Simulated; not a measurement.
The parent structure is PtS₂ in the CdI2 type structure (space group P-3m1, No. 164; a = 3.584 Å, c = 4.657 Å; layered, stacked along the Cartesian z axis).

Computed with PBE-D3(BJ)/PAW, without spin-orbit coupling.

For the base:

| Quantity | Value |
|---|---|
| Band gap | zero |
| Gap character | absent |

Modification: the cell is scaled by 1.0300 in all directions; the atoms relax in the strained cell.

Problem. Predict the new band gap.

Solution. The band gap becomes 0.27 eV (base: zero).

Problem. Estimate the effect on the hole mass.

Solution. The hole mass is 0.37 mₑ along c, 2.1 mₑ across (at Γ).

Problem. Estimate the effect on the largest internal atomic displacement.

Solution. The largest internal atomic displacement comes out as 0.083 Å.

Problem. How does this affect the valence-band top at Γ?

Solution. The valence-band top at Γ (three highest levels, from the VBM) comes out as 0.00, -1.44, -1.44 eV.

Problem. What does the calculation give for the energy relative to the base after the change?

Solution. The energy increases by 33 meV/atom.

Problem. How does this affect the gap character?

Solution. The gap character goes from absent to indirect, Γ → k = (0, 1/3, -0.300) in the run's primitive reciprocal basis.

Spin-orbit coupling, missing from the scalar runs, can matter with Pt. Effective masses come from finite differences of ±0.01 Å⁻¹. No phonon test of stability was made. All final runs are without spin polarisation. The zero or small gap of PtS2 can change with the level of theory.
